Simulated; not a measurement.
**GaN: response to strain**

Start from GaN in the zinc blende structure (space group F-43m, No. 216).

```
GaN
1.0
    0.00000     2.27425     2.27425
    2.27425     0.00000     2.27425
    2.27425     2.27425     0.00000
Ga N
1 1
Direct
  0.00000   0.00000   0.00000
  0.25000   0.25000   0.25000
```

Cartesian axes are those of the cell as printed.

Strains are applied to the cell and any free atomic positions relax; under biaxial strain the out-of-plane vector relaxes too.

Method: PBE (PAW; 420 eV plane waves; no spin-orbit coupling).

Notes on the quantities. energy relative to the base: free energy F.

| biaxial strain, plane normal [111], relaxed out of plane (%) | energy relative to the base (meV/atom) |
|---|---|
| 0 | 0.0 |
| 0.42 | 0.5 |
| 0.83 | 2.0 |
| 1.25 | 4.6 |
| 1.67 | 8.1 |
| 2.08 | ? |
| 2.5 | 17.7 |

Task: Fit ΔE = Aε² + Bε³ (ε in %) to the rows shown and predict the withheld row.

Result: Least squares on the printed values gives A = 3.03 and B = -0.081 meV/atom (largest residual 0.0 meV/atom); this predicts 12.4 meV/atom, and the run gives 12.4 meV/atom, in agreement.

No phonon test of stability was made. This is not the structure that GaN has at room temperature and ambient pressure.
